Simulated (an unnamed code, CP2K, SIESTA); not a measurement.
# LaCuSeO (P1, 8 atoms in the cell) computed with different codes at matched settings

Self-consistent single point, at a second geometry (atoms moved at random). First geometry:

```
CELL_PARAMETERS angstrom
      4.06951     0.00000     0.00000
      0.00000     4.06951     0.00000
      0.00000     0.00000     8.82454
ATOMIC_POSITIONS crystal
  La 0.00000 0.50000 0.85998
  La 0.50000 0.00000 0.14002
  Cu 0.50000 0.50000 0.50000
  Cu 0.00000 0.00000 0.50000
  Se 0.00000 0.50000 0.33079
  Se 0.50000 0.00000 0.66921
  O  0.50000 0.50000 0.00000
  O  0.00000 0.00000 0.00000
```

Second geometry:
```xyz
8
Lattice="4.0695 0.0000 0.0000 0.0000 4.0695 0.0000 0.0000 0.0000 8.8245" Properties=species:S:1:pos:R:3 pbc="T T T"
La    -0.0036     1.9945     7.6019
La     2.0621     0.0313     1.2418
Cu     2.0653     2.0091     4.4613
Cu     0.0176    -0.0315     4.4446
Se    -0.0275     2.0381     2.9281
Se     1.9798    -0.0111     5.8575
O      2.0519     2.0764    -0.0505
O     -0.0066     0.0323    -0.0110
```

Shared settings, as the unnamed code writes them: kpoints.mp_grid.grid = 5 5 3; scf.occupations.method = fixed. Potentials and cutoffs stand in the table.

```tsv
code	model	ΔF from the first geometry (meV/atom)	pressure (GPa)	largest force (eV/Å)	gap on the mesh (eV)	cutoff
SIESTA	GGA PBEsol, numerical atomic orbitals TZP, PseudoDojo PBEsol standard norm-conserving potentials (rewritten from UPF to PSML)	11.8	1.01	1.168	1.447	grid 300 Ry
CP2K	PBEsol, GPW, DZVP-MOLOPT-SR-GTH basis, GTH-PBE potentials (GTH_POTENTIALS)	7.8	-1.30	–	1.399	grid 600 Ry
unnamed code	PBEsol, PAW files made with PBE	5.2	-3.66	0.467	1.439	default
```

Size of the force on each atom (eV/Å): Sizes of forces hide their directions.

```
code      La1    La2    Cu3    Cu4    Se5    Se6     O7     O8
------  -----  -----  -----  -----  -----  -----  -----  -----
SIESTA  1.168  0.413  0.182  0.300  0.389  0.719  0.574  0.546
unnamed  0.467  0.333  0.117  0.209  0.067  0.241  0.452  0.316
```

A dash marks a value that a program does not give, or that is left out as unsure.

Gaps are read on the mesh.

The spread over the programs that give each value: ΔF from the first geometry within 6.6 meV/atom; pressure within 4.67 GPa; largest force within 0.701 eV/Å; gap on the mesh within 0.048 eV.

SIESTA and CP2K use small atom-centred bases, whose incompleteness enters pressures, forces and empty levels differently from a plane-wave cutoff. The unnamed code's pressure is given at a fixed set of plane waves, as the other plane-wave codes print theirs; with its correction for the finite basis it is -3.52 GPa.

The starting cell comes from a database of computed structures (which also holds hypothetical and non-ambient phases and stackings), without a prior relaxation at this level. For this run, on top of that: atoms moved at random.

Keys are those of the unnamed code.
